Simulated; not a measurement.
Al (fcc), {110} plane, cut in the gap of 1.43 Å, slip along 1/2<110>. One fault in a tilted cell, atoms relaxed along the normal alone, height held. The relaxation kept the symmetry of its start, so a lower minimum of less symmetry isn't excluded. Γ-centred 10×14×3 mesh, Fermi-Dirac smearing of 0.1 eV. On the geometry relaxed with PBE (plane waves, PAW), PBE's highest fault energy of the shifts 1/6, 1/3, 1/2 and 2/3 is 0.45 J/m². Spin-orbit coupling is left out.

What does r2SCAN give on the same geometry, and which way does PBE differ? What does the single point cost against one with a GGA (PBEsol)?

0.54 J/m²: PBE lies below it by 16 %. The others differ from it by -28 % (LDA), -17 % (PBEsol). A single point costs under twice PBEsol's. r2SCAN is a yardstick, not the exact value, and runs at PBE's lattice, where the bulk stands at -3.2 GPa in LDA, -1.5 GPa in PBEsol, -3.0 GPa in r2SCAN.
